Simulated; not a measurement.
## Amorphous Ta24N24Cu

The cell was made by melting and quenching with the CHGNet potential and then relaxed with DFT. N atoms were pushed apart under 1.9 Å during the dynamics, to hinder bonds among them. The hot cell started wider than the set density and was brought back towards it in steps. It is the lowest in DFT energy of 2 quenches. It is a model cell: composition and starting density were chosen by hand, and all elements were melted together. No dispersion term was used.

Computed with PBE, scalar-relativistic without spin-orbit coupling (plane waves to 420 eV, PAW). Geometry, pressure, stress and energy are those of the PBE run. Its sampling: a 2×2×2 Γ-centred mesh; Fermi-Dirac width 0.1 eV; no spin polarisation, though the count of electrons is odd.

```yaml
number_of_atoms_in_the_cell: 49
Density (volume relaxed, without dispersion): 13.18 g/cm^3
volume_per_atom: 12.19 Å³
Pressure on a 2×2×2 Γ-centred mesh: 1.1 kbar
Largest force and stress component on that mesh (the relaxation ran on one k-point at (1/4, 1/4, 1/4)): 0.43 eV/Å and 7.9 GPa
Energy relative to epsilon TaN + fcc Cu (lowest mix at this level among the phases computed, not always the ambient ones): 458 meV/atom
Gap on a 2×2×2 Γ-centred mesh (PBE): within the smearing (under twice its width)
```

Cut-offs for bonds: Ta-Ta 3.12 Å, Ta-N 2.76 Å, Ta-Cu 3.01 Å, N-N 1.70 Å, N-Cu 2.44 Å, Cu-Cu 2.90 Å. Two cations that share two anions don't count as bonded, nor two that share one unless they lie closer than Ta-Ta 3.04 Å, Ta-Cu 2.93 Å, Cu-Cu 2.82 Å.

```json
{
  "Mean coordination of Ta by anions": "4.79 (2 with 3, 7 with 4, 11 with 5, 2 with 6, 2 with 7); 40 close contacts or bonds to cations besides",
  "Mean coordination of N": "4.83 (6 with 4, 16 with 5, 2 with 6)",
  "Mean coordination of Cu by anions": "1.00 (1 with 1); 4 close contacts or bonds to cations besides",
  "Mean Ta-N bond": "2.189 Å (spread 0.131 Å, 115 counted)",
  "Mean Ta-Ta close contact": "2.904 Å (spread 0.091 Å, 18 counted)"
}
```

Its density started from a set value of 14.64 g/cm³. Cooling (nominally 390 K/ps over its main leg) ran many orders faster than in experiment, which tends to leave more defects and strain. One small periodic cell is one sample of the glass; other quenches scatter about these values. The volume was free in the relaxation, at fixed shape. Stress components on the final sampling reach 7.9 GPa. On a 2×2×2 Γ-centred mesh force components of up to 0.43 eV/Å stay, since the relaxation ran on one k-point at (1/4, 1/4, 1/4).
